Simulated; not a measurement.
## A self-consistent single point of Cs2NaBiF6 (Fm-3m, 10 atoms in the cell) with the unnamed code

Level of theory: PBEsol, default PAW files made with PBE (plane waves; the unnamed code).

This input was run:

Unnamed-code input:
```yaml
# Cs2NaBiF6
crystal:
  lattice:
    - [0.00000000, 4.51826400, 4.51826400]
    - [4.51826400, 0.00000000, 4.51826400]
    - [4.51826400, 4.51826400, 0.00000000]
  atoms:
    - { symbol: F, position: [0.76000000, 0.24000000, 0.24000000] }
    - { symbol: F, position: [0.24000000, 0.76000000, 0.24000000] }
    - { symbol: F, position: [0.24000000, 0.76000000, 0.76000000] }
    - { symbol: F, position: [0.76000000, 0.24000000, 0.76000000] }
    - { symbol: F, position: [0.24000000, 0.24000000, 0.76000000] }
    - { symbol: F, position: [0.76000000, 0.76000000, 0.24000000] }
    - { symbol: Na, position: [0.50000000, 0.50000000, 0.50000000] }
    - { symbol: Bi, position: [0.00000000, 0.00000000, 0.00000000] }
    - { symbol: Cs, position: [0.25000000, 0.25000000, 0.25000000] }
    - { symbol: Cs, position: [0.75000000, 0.75000000, 0.75000000] }
basis:
  ecutwfc: 420.0
kpoints:
  mp_grid:
    grid: [4, 4, 4]
hamiltonian:
  xc: pbesol
  pseudopotentials:
    kind: paw
scf:
  occupations:
    method: methfessel_paxton
    width: 0.1
output:
  forces: true
  eigenvalues: true
  stress: true
```

The program printed (abridged):

```
WARN dft: RAYON_NUM_THREADS=1 ignored (pool sized by the plan → 1); use --threads N
Pseudopotentials: kind: paw
Pseudopotential: F, paw, valence charge 7
Pseudopotential: Na, paw, valence charge 9
Pseudopotential: Bi, paw, valence charge 15
Pseudopotential: Cs, paw, valence charge 9
Crystal: 10 atoms, lattice volume = 184.478 Å³
Basis set: ecut = 420 eV, 3695 PW (Γ), exchange–correlation on 90×90×90 points (8 copies of the dense FFT grid, shifted against one another)
Bands: 52, of which v1, the nominal top of the filled ones, is band 42 counted from 1 (41 counted from 0)
Symmetry: 48 space group operations
Space group: Fm-3m (ITA 225), of the structure as read, at distance tolerance 5.7e-5 Å
k-points: 8 of 64
PAW frozen core: F, regenerated for the run's functional, and the local potential with it
PAW frozen core: Na, regenerated for the run's functional, and the local potential with it
PAW frozen core: Bi, regenerated for the run's functional, and the local potential with it
PAW frozen core: Cs, regenerated for the run's functional, and the local potential with it
Initial density: superposition of atomic densities (neutral atoms: chi_scale 0, normalization atom), corrected by the library's trained network
Initial wavefunctions: pseudopotential atomic-orbital guess
Eigensolver: davidson
Functional: x = pbesol(κ = 0.804, μ = 0.12345679012345678), c = pbesol(β = 0.046)
SCF iter   1: F=—  HF=-29701.650385 eV  |F-HF|=—  |Δ(HF+E_count)|=         —  Δρ=1.13e-2  dr2=1.54e-1  ethr=1.77e-3  ⟨swp⟩=10.0  Hψ=2000  notcnv=0
all-band conjugate gradients solve this SCF's bands
preconditioner: auto → Resta (q_TF=auto, 2.393 Å⁻¹)
SCF iter   2: F=—  HF=-29701.607556 eV  |F-HF|=—  |Δ(HF+E_count)|=   4.28e-2  S|Δr|=    0.00e0  Δρ=2.70e-3  dr2=5.45e-3  ethr=1.84e-4  ⟨swp⟩=2.4  Hψ=836  notcnv=0  defer=28
SCF iter   3: F=—  HF=-29701.606476 eV  |F-HF|=—  |Δ(HF+E_count)|=   1.08e-3  S|Δr|=    0.00e0  Δρ=6.41e-4  dr2=5.66e-4  ethr=6.49e-6  ⟨swp⟩=2.0  Hψ=691  notcnv=0  defer=28
SCF iter   4: F=—  HF=-29701.606726 eV  |F-HF|=—  |Δ(HF+E_count)|=   2.50e-4  S|Δr|=    0.00e0  Δρ=1.53e-4  dr2=2.46e-5  ethr=6.73e-7  ⟨swp⟩=2.9  Hψ=722  notcnv=0  defer=28
SCF iter   5: F=—  HF=-29701.606978 eV  |F-HF|=—  |Δ(HF+E_count)|=   2.52e-4  S|Δr|=    0.00e0  Δρ=2.87e-5  dr2=1.32e-6  ethr=2.93e-8  ⟨swp⟩=2.0  Hψ=689  notcnv=0  defer=28
SCF iter   6: F=—  HF=-29701.606981 eV  |F-HF|=—  |Δ(HF+E_count)|=   2.93e-6  S|Δr|=    0.00e0  Δρ=8.63e-6  dr2=1.06e-7  ethr=1.19e-10  ⟨swp⟩=11.9  Hψ=2164  notcnv=0
SCF iter   7: F=-29701.606981 eV  HF=-29701.606981 eV  |F-HF|=7.57e-9  |Δ(HF+E_count)|=   1.68e-7  S|Δr|=    0.00e0  Δρ=1.37e-6  dr2=5.03e-9  ethr=1.19e-10  ⟨swp⟩=5.0  Hψ=1496  notcnv=0
SCF 1 converged in 7 iterations: F = -29701.606981 eV  dr2 = 5.03e-9
SCF converged after 7 iterations
Stability not checked (fill_not_monotonic)
Free energy (F): -29701.606981 eV
Harris-Foulkes:  -29701.606981 eV  (|F-HF|=7.57e-9)
Internal energy: -29701.606981 eV  (E = F + TS)
E sigma→0 (E₀):  -29701.606981 eV
Fermi energy:    7.554859 eV
Step filling:    the computed levels leave a gap of 4.8061 eV = 48.1 smearing widths
--- Per-component energies (eV) ---
  E_band       = -557.721040
  E_kinetic    = 1952.447985
  E_local      = -7411.776932  (includes V_loc(G=0)·N_el)
  E_nonlocal   = 1189.920629
  E_hartree    = 2769.452191
  E_xc         = -1013.007590
  E_vxc        = -1063.452311  (∫ρ·V_xc dr)
  E_paw        = -21890.998834  (= ΣΔE_a)
  E_vpaw       = -763.777836  (= ΣTr[D̂ρ^β])
  E_aug_tail   = 0.011424  (compensation charges beyond the density's cutoff)
  E_ewald      = -5298.343277
  E_core_change = 0.687422  (= ΣΔE_core)
  E_smearing   = 0.000000  (= −TS)
  E_closure    = 0.000000  (closes the sum)
  Σ components = -29701.606981   (vs F -29701.606981, Δ=0.00e0)
--- Forces (eV/Å), atoms counted from 1 ---
  atom   1  F      1.38845864    -0.00000000    -0.00000000
  atom   2  F      0.00000000     1.38845864     0.00000000
  atom   3  F     -1.38845864     0.00000000    -0.00000000
  atom   4  F     -0.00000000    -1.38845864     0.00000000
  atom   5  F      0.00000000     0.00000000     1.38845864
  atom   6  F     -0.00000000     0.00000000    -1.38845864
  atom   7  Na     0.00000000    -0.00000000     0.00000000
  atom   8  Bi    -0.00000000    -0.00000000     0.00000000
  atom   9  Cs     0.00000000    -0.00000000     0.00000000
  atom  10  Cs    -0.00000000    -0.00000000     0.00000000
  max |Σ_I F_I| component: 6.66e-16 eV/Å
--- Stress (GPa, compression-positive) ---
        5.208636       0.000000       0.000000
        0.000000       5.208636      -0.000000
        0.000000       0.000000       5.208636
  P = ⅓ Tr σ = 5.2086 GPa (52.086 kbar)
  The stress holds the Pulay correction. Without it, at fixed plane waves, as pw.x and ABINIT print it: P = 4.7756 GPa
--- Band table (eV; the first three rows and the last of 8) ---
  k-point 0: bands = ["-43.8977", "-17.5116", "-17.5116", "-17.0231", "-16.6681", "-16.6681", "-16.6681", "-16.1611", "-16.1611", "-16.1611", "-15.8701", "-15.8701", "-15.8701", "-15.0024", "-15.0024", "-14.5037", "-14.4849", "-4.4510", "-1.9336", [...]
  k-point 1: bands = ["-43.8977", "-17.5279", "-17.5279", "-17.0131", "-16.6493", "-16.6061", "-16.6061", "-16.1617", "-16.1610", "-16.1610", "-15.9371", "-15.9371", "-15.8928", "-14.9825", "-14.9825", "-14.5130", "-14.4988", "-4.4071", "-1.8374", [...]
  k-point 2: bands = ["-43.8977", "-17.5431", "-17.5431", "-17.0032", "-16.6289", "-16.5334", "-16.5334", "-16.1624", "-16.1610", "-16.1610", "-16.0144", "-16.0144", "-15.9172", "-14.9640", "-14.9640", "-14.5180", "-14.5169", "-4.3620", "-1.6763", [...]
  k-point 7: bands = ["-43.8977", "-17.5331", "-17.5328", "-16.9286", "-16.6844", "-16.6844", "-16.5602", "-16.1619", "-16.1619", "-16.1609", "-15.9809", "-15.8718", "-15.8718", "-15.0340", "-14.9758", "-14.5251", "-14.5251", "-4.3513", "-1.6804", [...]
```

The run converged in 7 iterations.

The starting cell comes from a database of published, mostly measured structures (it also holds non-ambient and calculated ones), without a prior relaxation at this level. Its lattice was rescaled by a random factor within 2.5 % of one. Spin-orbit coupling is off. With a pressure of about 5 GPa the cell is away from its equilibrium volume at this level. Forces in this geometry exceed 1 eV/Å. The unnamed code's pressure includes its estimate of the finite-basis (Pulay) stress.
